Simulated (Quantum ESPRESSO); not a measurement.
Worked example: self-consistent single point of HfH₃ (P6_3/mmc, 8 atoms in the cell) in Quantum ESPRESSO.

Method: PBEsol-D3(BJ) with three-body term, PseudoDojo standard norm-conserving (PBESOL) pseudopotentials (plane waves; Quantum ESPRESSO 7.5).

```xyz
8
Lattice="4.7493 0.0000 0.0000 -2.3746 4.1130 0.0000 0.0000 0.0000 3.2033" Properties=species:S:1:pos:R:3 pbc="T T T"
Hf     2.3746     1.3710     0.8008
Hf     0.0000     2.7420     2.4025
H      1.2896     0.7446     2.4025
H      1.0850     3.3684     0.8008
H      0.0000     1.4891     0.8008
H      2.3746     2.6239     2.4025
H      3.4597     0.7446     2.4025
H     -1.0850     3.3684     0.8008
```

Reference input (self-consistent single point, DFT, PBEsol, plane waves, PseudoDojo standard norm-conserving (PBESOL) pseudopotentials): ecutwfc = 75 Ry; occupations = smearing; smearing = fd; degauss = 0.0073499 Ry; potentials = {Hf: Hf.upf, H: H.upf}; K_POINTS = automatic 8 8 10 0 0 0; conv_thr = 1e-10 Ry. This run's input differs from it in these lines:

```diff
@@ -16,2 +16,5 @@
   degauss = 0.0073499,
+  vdw_corr = 'grimme-d3',
+  dftd3_version = 4,
+  dftd3_threebody = .true.,
 /
```

Output (repeated stretches shortened):

```
     Self-consistent Calculation

     iteration #  1     ecut=    75.00 Ry     beta= 0.70

     Threshold (ethr) on eigenvalues was too large:
     Diagonalizing with lowered threshold

     total energy              =    -232.64106625 Ry
     estimated scf accuracy    <       0.24017633 Ry

     iteration #  2     ecut=    75.00 Ry     beta= 0.70

     total energy              =    -232.67828883 Ry
     estimated scf accuracy    <       0.00818668 Ry

     iteration #  3     ecut=    75.00 Ry     beta= 0.70

     total energy              =    -232.68083518 Ry
     estimated scf accuracy    <       0.00022311 Ry

   [... 4 blocks of this kind left out ...]

     iteration #  8     ecut=    75.00 Ry     beta= 0.70

     total energy              =    -232.68098318 Ry
     estimated scf accuracy    <          1.1E-10 Ry

     iteration #  9     ecut=    75.00 Ry     beta= 0.70
     End of self-consistent calculation

     the Fermi energy is    11.5676 ev

!    total energy              =    -232.68098318 Ry
     estimated scf accuracy    <          8.9E-12 Ry
     smearing contrib. (-TS)   =      -0.00487057 Ry
     internal energy E=F+TS    =    -232.67611261 Ry

     DFT-D3 Dispersion         =      -0.08877935 Ry

     convergence has been achieved in   9 iterations

     Forces acting on atoms (cartesian axes, Ry/au):

     atom    1 type  1   force =    -0.00000000   -0.00000000    0.00000000
     atom    2 type  1   force =     0.00000000    0.00000000   -0.00000000
     atom    3 type  2   force =    -0.00161968   -0.00093512   -0.00000000
     atom    4 type  2   force =     0.00161968    0.00093512    0.00000000
     atom    5 type  2   force =     0.00000000   -0.00187025   -0.00000000
   [... lines left out ...]

     Total force =     0.004581     Total SCF correction =     0.000001

          total   stress  (Ry/bohr**3)                   (kbar)     P=      -54.97
  -0.00040094  -0.00000000   0.00000000          -58.98       -0.00        0.00
  -0.00000000  -0.00040094  -0.00000000           -0.00      -58.98       -0.00
   0.00000000  -0.00000000  -0.00031915            0.00       -0.00      -46.95

   JOB DONE.
```

The run converged in 9 iterations. Against the reference run the pressure goes from -2.74 to -5.50 GPa and the largest force stays at 0.048 eV/Å.

The starting cell comes from a database of computed structures (which also holds hypothetical and non-ambient phases and stackings), without a prior relaxation at this level. With a pressure of about -5 GPa the cell is away from its equilibrium volume at this level.

Cost on one core of a shared machine: roughly 80 s.
